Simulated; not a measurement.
The parent structure is Be3N2 (space group R3m, No. 160; a cell from a computed database, its experimental status unchecked).

```
Be3N2
1.0
    1.41753     0.81841     4.85241
   -1.41753     0.81841     4.85241
    0.00000    -1.63683     4.85241
Be N
3 2
Direct
  0.14108   0.14108   0.14108
  0.68236   0.68236   0.68236
  0.91111   0.91111   0.91111
  0.79582   0.79582   0.79582
  0.29154   0.29154   0.29154
```

Cartesian axes are those of the cell as printed.

One thing is altered: biaxial strain −0.58 %, plane normal [001], relaxed out of plane (Cartesian); in-plane vectors clamped, the third vector and the atoms free.

Levels (PAW): PBEsol (420 eV, no spin-orbit coupling); HSE06 (420 eV, spin-orbit coupling left out).

The geometry is relaxed with PBEsol.

| Property | Result |
|---|---|
| PBEsol lowest conduction level above the VBM at special points | F 2.64 eV; H₀ 4.96 eV; H₂ 4.96 eV; Γ 6.06 eV |

### Question
Predict the lowest conduction level above the VBM at special points from HSE06.

### Answer
The lowest conduction level above the VBM at special points becomes F 4.02 eV; H₀ 6.47 eV; H₂ 6.47 eV; Γ 7.66 eV (PBEsol: F 2.64 eV; H₀ 4.96 eV; H₂ 4.96 eV; Γ 6.06 eV).

Single points use the geometry relaxed with PBEsol. HSE06 gaps are upper bounds (no full band path). The levels and masses belong to the bands next to the band gap. Whether these cells are dynamically stable was not tested.
